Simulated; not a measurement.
## PBE against PBEsol: PbS, strain tensor (xx, yy, zz, yz, xz, xy) = (−1.72, −1.27, +1.95, −0.41, −0.02, −0.13) %

Consider PbS in the rock salt structure (space group Fm-3m, No. 225; a = 6.009 Å). Axes: x, y, z lie along the cube axes.

(Cell as relaxed with PBE.)

Levels (PAW): PBE (420 eV, no SOC); PBEsol (420 eV, spin-orbit coupling left out).

Each level relaxes its own structure.

```csv
base,PBE,PBEsol
volume per atom,27.12 Å³,25.71 Å³
lattice parameter a,6.009 Å,5.903 Å
```

It is then changed as follows: strain tensor (xx, yy, zz, yz, xz, xy) = (−1.72, −1.27, +1.95, −0.41, −0.02, −0.13) %, atoms relaxed at fixed cell.

| quantity | PBE | PBEsol |
|---|---|---|
| pressure (mean of the normal stresses, compression positive) | 0.75 GPa | 0.85 GPa |
| energy relative to the base (free energy F) | +7.9 meV/atom | +9.1 meV/atom |
| shortest interatomic distance | 2.953 Å | 2.901 Å |

PBE's pressure lies 0.10 GPa below PBEsol's; PBE's energy relative to the base lies 1.2 meV/atom below PBEsol's; PBE's shortest interatomic distance lies 0.052 Å above PBEsol's (1.8 %). Neither level is exact; PBEsol is the comparison here, not a measurement.

Stability against distortions was not tested. The base started in P3_121 and relaxed to Fm-3m at this level.
